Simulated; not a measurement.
A (111) superlattice of 4 double layers of GaAs and 5 of InAs (both in the zinc blende type), in-plane lattice that of InAs; the cell holds Ga4As9In5. The layers are 12.9 Å (GaAs) and 17.9 Å (InAs) thick, and the averaged potential energy of an electron has a slope of -1.9 MV/cm × e in GaAs.

Calculation: PBE (plane waves to 420 eV, PAW). Spin–orbit coupling is left out. PBE leaves this superlattice without a gap on the mesh, as it does bulk InAs and the strained GaAs, so free carriers may screen part of the field, and the slopes are not those of a gapped superlattice. Its k-point mesh 9×9×1, Fermi–Dirac width 0.01 eV.

Q: What slope does periodicity ask of InAs, and what drop builds up across GaAs?

A: The potential must return over a period, so the slope in InAs is −(-1.9) × 12.9 / 17.9 = +1.4 MV/cm × e if the steps at the two interfaces cancel; the supercell shows +1.4. The drop across GaAs is 0.24 eV.
